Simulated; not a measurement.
Consider interstitial K in rutile TiO2, charge state +1. All values below come from PBE, PAW (plane waves to 420 eV).

Settings: 72 host sites, the relaxed PBE lattice, one k-point at (0.250, 0.250, 0.250), smearing 0.01 eV, spin-restricted, no image-charge correction. No zero-point or tunnelling terms. The charge state is imposed; whether it is stable for some Fermi level was not computed. Sites that were not tried may lie lower.

Barriers: single points on a 2×2×2 k-point mesh shifted by half a step at the bands' geometries.

The step: several atoms move together, Ti the farthest. Atoms about the jump, Cartesian Å from the middle of the jump, before and after:

```tsv
atom	x0	y0	z0	x1	y1	z1
Ti1	-0.03	0.82	-0.08	0.03	-0.82	0.08
O2	1.70	0.17	0.00	1.45	0.37	-0.01
O3	-0.76	-0.10	-1.48	-0.86	-0.28	-1.52
O4	-0.74	-0.06	1.42	-0.81	-0.20	1.56
O5	-1.44	2.10	-0.03	-1.32	1.90	-0.01
O6	1.24	-2.12	1.87	0.92	-2.08	1.34
K7	-0.02	-2.24	-0.02	0.07	-3.52	-0.75
Ti8	0.15	-1.15	2.88	0.21	-1.28	2.94
O9	-2.29	-2.40	-0.01	-1.65	-2.34	0.10
O10	1.24	-2.13	-1.91	1.22	-1.80	-1.63
Ti11	-2.41	1.19	1.56	-2.39	1.09	1.51
O12	-3.15	0.17	-0.02	-3.19	0.19	-0.03
Ti13	-2.47	1.19	-1.59	-2.28	1.14	-1.56
Ti14	0.16	-1.16	-2.95	0.16	-1.18	-2.91
O15	1.53	0.27	2.93	1.54	0.20	2.94
O16	0.84	2.47	1.38	0.94	2.46	1.56
Ti17	2.68	1.00	1.49	2.53	1.18	1.51
O18	0.86	2.38	-1.31	0.99	2.55	-1.52
Ti19	2.62	1.12	-1.53	2.40	1.12	-1.57
Ti20	0.22	3.70	-0.09	0.10	3.08	0.08
O21	1.52	0.28	-2.98	1.44	0.34	-3.03
```

**Question.** Where do these atoms stand at the saddle point, and how high is it?

**Answer.** 
| atom | x | y | z |
|---|---|---|---|
| Ti1 | -0.12 | -0.19 | 0.13 |
| O2 | 1.55 | 0.40 | -0.03 |
| O3 | -0.88 | -0.39 | -1.51 |
| O4 | -1.00 | -0.20 | 1.74 |
| O5 | -1.08 | 1.67 | -0.01 |
| O6 | 0.89 | -1.79 | 1.32 |
| K7 | -0.13 | -3.05 | -0.42 |
| Ti8 | 0.16 | -1.30 | 2.87 |
| O9 | -2.25 | -2.29 | 0.08 |
| O10 | 1.35 | -1.96 | -1.79 |
| Ti11 | -2.44 | 1.14 | 1.59 |
| O12 | -3.17 | 0.21 | 0.01 |
| Ti13 | -2.28 | 1.22 | -1.57 |
| Ti14 | 0.23 | -1.16 | -2.95 |
| O15 | 1.53 | 0.26 | 2.92 |
| O16 | 0.99 | 2.56 | 1.52 |
| Ti17 | 2.61 | 1.13 | 1.53 |
| O18 | 1.06 | 2.57 | -1.57 |
| Ti19 | 2.62 | 1.05 | -1.56 |
| Ti20 | 0.29 | 3.26 | -0.07 |
| O21 | 1.46 | 0.32 | -2.99 |
It lies 1.46 eV above the start and 0.34 eV above the end. The check of the saddle point's order was inconclusive.
